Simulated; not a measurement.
For Ru3Si (model structure, started from the A15 type, Pm-3n, No. 223, 8 atoms in the cell), PBEsol (PAW) gives:

| Quantity | Value |
|---|---|
| equilibrium lattice constant a | 4.745 Å |
| formation enthalpy | 0.152 eV/atom |

Task: What does PBE-D3(BJ) (plane waves, PAW) give for the same quantities?

Result: 
- lattice constant a: 4.752 Å (rises by 0.1 %)
- formation enthalpy: 0.133 eV/atom (decreases by 0.019 eV/atom)

Changes are worked out from the printed values.

Unless a cell is named, each level is at its own relaxed cell (PBEsol 13.35, PBE-D3(BJ) 13.41 Å³/atom).

The program's density-functional and Hartree–Fock values are scalar-relativistic unless marked +SOC, with PAW data made under PBE.

A model structure was made by putting elements into a prototype or built by hand; it is no filed structure, need not be a known phase, and can be a saddle point held by its symmetry.
